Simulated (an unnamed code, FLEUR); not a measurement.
A FLEUR input for a self-consistent single point of BaIn3Pt (I4mm, 5 atoms in the cell) (DFT, LDA (Vosko-Wilk-Nusair), all-electron FLAPW (FLEUR), scalar-relativistic valence):

Input of the input generator:

```
BaIn3Pt FLAPW
&input film=f /
-0.3556684677 0.3556684677 0.8642915493
0.3556684677 -0.3556684677 0.8642915493
0.3556684677 0.3556684677 -0.8642915493
12.9596708236
1.0 1.0 1.0

5
56 0.9973800000 0.9973800000 0.0000000000
49 0.7380800000 0.2380800000 0.5000000000
49 0.2380800000 0.7380800000 0.5000000000
49 0.3989000000 0.3989000000 0.0000000000
78 0.6275700000 0.6275700000 0.0000000000

&comp jspins=1 /
&exco xctyp='vwn' /
&kpt div1=5 div2=5 div3=5 /
&end /
```

```xml
<?xml version="1.0" encoding="UTF-8" standalone="no"?>
<fleurInput fleurInputVersion="0.39">
   <comment>
      BaIn3Pt FLAPW                                                                                       
   </comment>
   <calculationSetup>
      <cutoffs Kmax="4.2" Gmax="16.8" GmaxXC="16.8" numbands="0"/>
      <scfLoop itmax="80" minDistance="0.00001" maxIterBroyd="40" imix="Anderson" alpha="0.05" precondParam="0.0" spinf="2.0"/>
      <coreElectrons ctail="T" frcor="F" kcrel="0" coretail_lmax="0"/>
      <xcFunctional name="vwn" relativisticCorrections="F"/>
      <magnetism jspins="1"/>
      <soc l_soc="F" theta="0.0" phi="0.0" spav="F"/>
      <expertModes spex="0" secvar="F"/>
      <geometryOptimization l_f="T" forcealpha="1.0" forcemix="BFGS" epsdisp="0.00001" epsforce="0.00001"/>
      <ldaU l_linMix="F" mixParam="0.05" spinf="1.0"/>
   </calculationSetup>
   <cell>
      <bzIntegration valenceElectrons="65.0" mode="gauss" fermiSmearingEnergy="0.00183747">
         <kPointListSelection listName="default-1"/>
         <!-- k-points included here -->
         <xi:include xmlns:xi="http://www.w3.org/2001/XInclude" href="kpts.xml"> </xi:include>
      </bzIntegration>
      <!-- symmetry operations included here -->
      <xi:include xmlns:xi="http://www.w3.org/2001/XInclude" href="sym.xml"> </xi:include>
      <bulkLattice scale="1.0">
         <bravaisMatrix>
            <row-1>   -4.6093462637262084     4.6093462637262084    11.2009339745472509</row-1>
            <row-2>    4.6093462637262084    -4.6093462637262084    11.2009339745472509</row-2>
            <row-3>    4.6093462637262084     4.6093462637262084   -11.2009339745472509</row-3>
         </bravaisMatrix>
      </bulkLattice>
   </cell>
   <atomSpecies>
      <species name="Barium (Ba)" element="Ba" atomicNumber="56">
         <mtSphere radius="2.68" gridPoints="925" logIncrement="0.014"/>
         <atomicCutoffs lmax="10" lnonsphr="8"/>
         <electronConfig flipSpins="F">
            <coreConfig>(1s1/2) (2s1/2) (2p1/2) (2p3/2) (3s1/2) (3p1/2) (3p3/2) (4s1/2) (3d3/2) (3d5/2) (4p1/2) (4p3/2) (4d3/2) (4d5/2)</coreConfig>
            <valenceConfig>(5s1/2) (5p1/2) (5p3/2) (6s1/2)</valenceConfig>
         </electronConfig>
         <energyParameters s="6" p="6" d="5" f="4"/>
         <lo type="SCLO" l="0" n="5" eDeriv="0"/>
         <lo type="SCLO" l="1" n="5" eDeriv="0"/>
      </species>
      <species name="Indium (In)" element="In" atomicNumber="49">
         <mtSphere radius="2.40" gridPoints="827" logIncrement="0.016"/>
         <atomicCutoffs lmax="10" lnonsphr="8"/>
         <electronConfig flipSpins="F">
            <coreConfig>(1s1/2) (2s1/2) (2p1/2) (2p3/2) (3s1/2) (3p1/2) (3p3/2) (4s1/2) (3d3/2) (3d5/2) (4p1/2) (4p3/2)</coreConfig>
            <valenceConfig>(5s1/2) (4d3/2) (4d5/2) (5p1/2) (5p3/2)</valenceConfig>
            <stateOccupation state="(5p1/2)" spinUp="0.1666666666667" spinDown="0.1666666666667"/>
            <stateOccupation state="(5p3/2)" spinUp="0.3333333333333" spinDown="0.3333333333333"/>
         </electronConfig>
         <energyParameters s="5" p="5" d="5" f="4"/>
         <lo type="SCLO" l="2" n="4" eDeriv="0"/>
      </species>
      <species name="Platinum (Pt)" element="Pt" atomicNumber="78">
         <mtSphere radius="2.40" gridPoints="827" logIncrement="0.016"/>
         <atomicCutoffs lmax="10" lnonsphr="8"/>
         <electronConfig flipSpins="F">
            <coreConfig>(1s1/2) (2s1/2) (2p1/2) (2p3/2) (3s1/2) (3p1/2) (3p3/2) (4s1/2) (3d3/2) (3d5/2) (4p1/2) (4p3/2) (5s1/2) (4d3/2) (4d5/2) (4f5/2) (4f7/2)</coreConfig>
            <valenceConfig>(5p1/2) (5p3/2) (6s1/2) (5d3/2) (5d5/2)</valenceConfig>
            <stateOccupation state="(6s1/2)" spinUp="0.5" spinDown="0.5"/>
            <stateOccupation state="(5d3/2)" spinUp="1.8" spinDown="1.8"/>
            <stateOccupation state="(5d5/2)" spinUp="2.7" spinDown="2.7"/>
         </electronConfig>
         <energyParameters s="6" p="6" d="5" f="5"/>
         <lo type="SCLO" l="1" n="5" eDeriv="0"/>
      </species>
   </atomSpecies>
   <atomGroups>
      <atomGroup species="Barium (Ba)">
         <relPos label="                   1">-.0026200000 -.0026200000 .0000000000</relPos>
         <force calculate="T" relaxXYZ="TTT"/>
      </atomGroup>
      <atomGroup species="Indium (In)">
         <relPos label="                   2">-.2619200000 .2380800000 1.000/2.000</relPos>
         <relPos label="                   3">.2380800000 -.2619200000 1.000/2.000</relPos>
         <force calculate="T" relaxXYZ="TTT"/>
      </atomGroup>
      <atomGroup species="Indium (In)">
         <relPos label="                   4">.3989000000 .3989000000 .0000000000</relPos>
         <force calculate="T" relaxXYZ="TTT"/>
      </atomGroup>
      <atomGroup species="Platinum (Pt)">
         <relPos label="                   5">-.3724300000 -.3724300000 .0000000000</relPos>
         <force calculate="T" relaxXYZ="TTT"/>
      </atomGroup>
   </atomGroups>
   <output dos="F" band="F" slice="F">
      <checks vchk="F" cdinf="F"/>
      <bandDOS minEnergy="-.5*Htr" maxEnergy="0.5*Htr" sigma="0.015" storeEVData="T"/>
      <vacuumDOS vacdos="F" integ="F" star="F" nstars="0" locx1="0.0" locy1="0.0" locx2="0.0" locy2="0.0" nstm="0" tworkf="0.0"/>
      <unfoldingBand unfoldBand="F" supercellX="1" supercellY="1" supercellZ="1"/>
      <plotting iplot="0" polar="F">
         <plot TwoD="T" vec1="  1.0  0.0  0.0" vec2="  0.0  1.0  0.0" vec3="  0.0  0.0  1.0" zero="  0.0  0.0  0.0" file="plot"/>
      </plotting>
      <chargeDensitySlicing numkpt="0" minEigenval="0.0" maxEigenval="0.0" nnne="0" pallst="F"/>
      <specialOutput eonly="F"/>
      <magneticCircularDichroism mcd="F" energyLo="-10.0" energyUp="0.0"/>
   </output>
  <!-- We include the file relax.xml here to enable relaxations (see documentation) -->
  <xi:include xmlns:xi="http://www.w3.org/2001/XInclude" href="relax.xml"> <xi:fallback/> </xi:include>
</fleurInput>
```

Problem. Give the unnamed-code input for the same structure, mesh, smearing and functional.

Solution. One input that does it (others would too):

Unnamed-code input:
```yaml
crystal:
  lattice:
    - [-2.439161, 2.439161, 5.927279]
    - [2.439161, -2.439161, 5.927279]
    - [2.439161, 2.439161, -5.927279]
  atoms:
    - { symbol: Ba, position: [0.997380, 0.997380, 0.000000] }
    - { symbol: In, position: [0.738080, 0.238080, 0.500000] }
    - { symbol: In, position: [0.238080, 0.738080, 0.500000] }
    - { symbol: In, position: [0.398900, 0.398900, 0.000000] }
    - { symbol: Pt, position: [0.627570, 0.627570, 0.000000] }
basis:
  ecutwfc: 420.0
kpoints:
  mp_grid: { grid: [5, 5, 5] }
hamiltonian:
  xc: lda
  pseudopotentials: { paw: { folder: ./paw }, kind: paw }
scf:
  occupations: { method: gaussian, width: 0.05 }
output:
  forces: true
  eigenvalues: true
  stress: true
```

Basis settings and potentials, where a program has them, do not carry over. This input uses DFT, LDA (PW92), plane waves, PAW files made with PBE. LDA parametrisations can differ slightly between programs.

The starting cell comes from a database of computed structures (which also holds hypothetical and non-ambient phases and stackings), without a prior relaxation at this level. Its lattice was rescaled by a random factor within 2.5 % of one.
